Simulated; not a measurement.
# Ir with two functionals, uniaxial strain ε_zz = +3.14 %

Start from Ir in the fcc (Cu type) structure (space group Fm-3m, No. 225; a = 3.872 Å; relaxed with 0.1 eV smearing). Axes: x, y, z lie along the cube axes.

(Cell as relaxed with PBE.)

Levels (PAW): PBE (420 eV, scalar-relativistic without spin-orbit coupling); PBEsol (420 eV, spin-orbit coupling left out).

Each level relaxes its own structure.

```
base                      PBE    PBEsol
-------------------  --------  --------
volume per atom      14.51 Å³  14.06 Å³
lattice parameter a   3.872 Å   3.831 Å
band gap                 zero      zero
```

The change: the cell is stretched by 3.14 % along z with no lateral relaxation; the atoms relax in the strained cell.

```tsv
quantity	PBE	PBEsol
energy relative to the base (free energy F)	+24 meV/atom	+26 meV/atom
pressure (mean of the normal stresses, compression positive)	-9.7 GPa	-10.8 GPa
shortest interatomic distance	2.738 Å	2.709 Å
```

PBE's energy relative to the base lies 1.7 meV/atom below PBEsol's; PBE's pressure lies 1.1 GPa above PBEsol's; PBE's shortest interatomic distance lies 0.029 Å above PBEsol's (1.1 %). Neither level is exact; PBEsol is the comparison here, not a measurement.

Whether these cells are dynamically stable was not tested. The final runs are not spin-polarised.
